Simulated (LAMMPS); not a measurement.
Quenches at 1e+12 K/s across the composition of Cu (fcc) with a share x of Cu sites Ni; each row starts from its own melt temperature.

All values are model results, not measurements: classical MD, pair style eam, the elements' _smf7.eam files (smf7); code LAMMPS.

```json
[
 {"x": "0.1", "density": "8.66 g/cm³ (one sample)", "state": "crystallised"},
 {"x": "0.25", "density": "8.59 g/cm³ (one sample)", "state": "crystallised"},
 {"x": "0.5", "density": "8.52 g/cm³ (one sample)", "state": "crystallised"},
 {"x": "0.75", "density": "8.65 g/cm³ (one sample)", "state": "crystallised"},
 {"x": "0.9", "density": "8.73 g/cm³ (one sample)", "state": "crystallised"}
]
```

Caution: the cell keeps the atom count and shape of the starting crystal, which eases freezing.
